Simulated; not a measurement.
Be2C with two functionals, pressure 7.5 GPa

Take Be2C (space group Fm-3m, No. 225; a = 4.328 Å) as the base.

(Cell as relaxed with PBE.)

Levels (PAW): PBE (420 eV, scalar-relativistic without spin-orbit coupling); PBEsol (420 eV, scalar-relativistic without spin-orbit coupling).

Each level relaxes its own structure.

```
base                     PBE   PBEsol
-------------------  -------  -------
volume per atom      6.76 Å³  6.68 Å³
lattice parameter a  4.328 Å  4.311 Å
band gap             1.17 eV  1.08 eV
```

The change: cell and atoms relaxed at a pressure of 7.5 GPa.

```json
[
 {"quantity": "smallest direct gap", "PBE": "4.20 eV", "PBEsol": "___"},
 {"quantity": "hole mass (degenerate bands, along [100])", "PBE": "0.26, 0.26, 0.43 mₑ (at Γ)", "PBEsol": "___"},
 {"quantity": "band gap", "PBE": "1.19 eV", "PBEsol": "___"},
 {"quantity": "volume per atom", "PBE": "6.53 Å³", "PBEsol": "___"}
]
```

Given the PBE results, estimate those of PBEsol.


- smallest direct gap, PBEsol: 4.18 eV
- hole mass (degenerate bands, along [100]), PBEsol: 0.25, 0.25, 0.43 mₑ (at Γ)
- band gap, PBEsol: 1.09 eV
- volume per atom, PBEsol: 6.45 Å³

PBE's smallest direct gap lies 0.02 eV above PBEsol's; PBE's band gap lies 0.094 eV above PBEsol's; PBE's volume per atom lies 0.08 Å³ above PBEsol's (1.2 %). Neither level is exact; PBEsol is the comparison here, not a measurement.

Load acts through the strain it causes; cell and atoms are relaxed under it. Masses are band curvatures over ±0.01 Å⁻¹ around the edge. Stability against distortions was not tested. Competing high-pressure phases were not computed.
